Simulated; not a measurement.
Start from BiOF (space group P4/nmm, No. 129; a = 3.7367 Å, c = 6.1627 Å).

Method: PBEsol (plane waves to 420 eV, PAW, spin-orbit coupling left out).

One change was made to it. Results:

```tsv
quantity	base	after
electron mass	0.89 mₑ along k, 0.41 mₑ across (at Z)	0.87 mₑ along k, 0.41 mₑ across (at Z)
density	9.42 g/cm³	9.55 g/cm³
band gap	3.17 eV	3.21 eV
c/a ratio	1.649	1.647
```

Q: What was done to the base?
A. pressure −2 GPa
B. pressure 3 GPa
C. pressure 1.5 GPa

A: C, pressure 1.5 GPa. For comparison, the band gap in the other runs: pressure −2 GPa gives 3.11 eV; pressure 3 GPa gives 3.26 eV.

With Bi present, leaving out spin-orbit coupling can change the band edges. Load acts through the strain it causes; cell and atoms are relaxed under it. Effective masses come from finite differences of ±0.01 Å⁻¹. Along k means along the line from Γ to the band edge. No phonon test of stability was made.

The program is a code for electronic structure.
